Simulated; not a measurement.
```
CELL_PARAMETERS angstrom
      3.06407     0.00000     0.00000
      0.00000     3.06407     0.00000
      0.00000     0.00000    13.03192
ATOMIC_POSITIONS crystal
  Ga 0.00000 0.00000 0.00000
  N  0.50000 0.50000 0.00000
  Ti 0.50000 0.50000 0.16684
  C  0.00000 0.00000 0.16697
  Ti 0.00000 0.00000 0.33382
  C  0.50000 0.50000 0.33317
  Ti 0.50000 0.50000 0.50000
  C  0.00000 0.00000 0.50000
  Ti 0.00000 0.00000 0.66618
  C  0.50000 0.50000 0.66683
  Ti 0.50000 0.50000 0.83316
  C  0.00000 0.00000 0.83303
```

These are PBE (plane waves to 420 eV, PAW) values and carry that method's errors. Scalar-relativistic, without spin–orbit coupling; the runs are not spin-polarised. Its k-point mesh 12×12×3, Fermi–Dirac width 0.05 eV.

This cell holds two materials in layers. Name them, and give its main results.

A (001) superlattice of 1 layers of GaN and 5 of TiC (both in the rock salt type), in-plane lattice that of TiC; the cell holds Ga1N1Ti5C5 (GaN held in this type, which need not be the stable form).
strain of bulk GaN held on this lattice, in plane and along the normal: +1.52 %, then -1.44 %
